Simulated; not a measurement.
Rock-salt CeN, treated with r²SCAN (PAW).

Settings: plane-wave cutoff 560 eV, 20×20×20 k mesh, Fermi–Dirac smearing 0.05 eV, spin-polarised with parallel moments, scalar-relativistic PAW data made under PBE.

Cell (relaxed at this level):

```yaml
crystal:
  lattice:
    - [0.00000, 2.53991, 2.53991]
    - [2.53991, 0.00000, 2.53991]
    - [2.53991, 2.53991, 0.00000]
  atoms:
    - { symbol: Ce, position: [0.00000, 0.00000, 0.00000], spin: 1.0 }
    - { symbol: N, position: [0.50000, 0.50000, 0.50000] }
```

### Question
Predict the bulk modulus and pressure derivative B′ of the bulk modulus.

### Answer

- bulk modulus = 121 GPa
- pressure derivative B′ of the bulk modulus = 4.2

Measured, for comparison: bulk modulus 135 ± 1 GPa (room temperature, no zero-point or thermal correction, our sources range from 135 to 156; as tabulated in Nielsen et al. (2017), arXiv:1701.04237). Computed (rounded) less measured: bulk modulus not scored (sources differ).

Note: the magnetic order was assumed, not searched for or taken from measurement; the 4f shell is treated without U or exact exchange, so its levels and filling can be wrong.

Spins in the cell block are starting values.

Spin–orbit coupling is not included; it can open a gap where bands touch, and shift volumes and moduli.

Static lattice: no zero-point or thermal effects.

The result took around 20 core-minutes (rough).
